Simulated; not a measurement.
**Response to strain in Li2S**

Take Li₂S in the anti-fluorite structure (space group Fm-3m, No. 225; a = 5.706 Å) as the base. Axes: x, y, z lie along the cube axes.

Strains are applied to the cell and any free atomic positions relax.

All numbers come from PBE (PAW; 420 eV plane waves; without spin-orbit coupling).

| uniaxial strain ε_zz (%) | band gap (eV) |
|---|---|
| -3 | 3.22 |
| -2.5 | ? |
| -2 | 3.28 |
| -1.5 | 3.31 |
| -1 | 3.34 |
| -0.5 | 3.37 |
| 0 | 3.39 |

Question: Fit E_g = E₀ + Dε (ε in %) to the rows shown and predict the withheld row.

Answer: Least squares on the printed values gives E₀ = 3.40 eV, D = 57.7 meV per % of strain (largest residual 0.01 eV); this predicts 3.25 eV, and the run gives 3.25 eV, in agreement.

Stability against distortions was not tested.
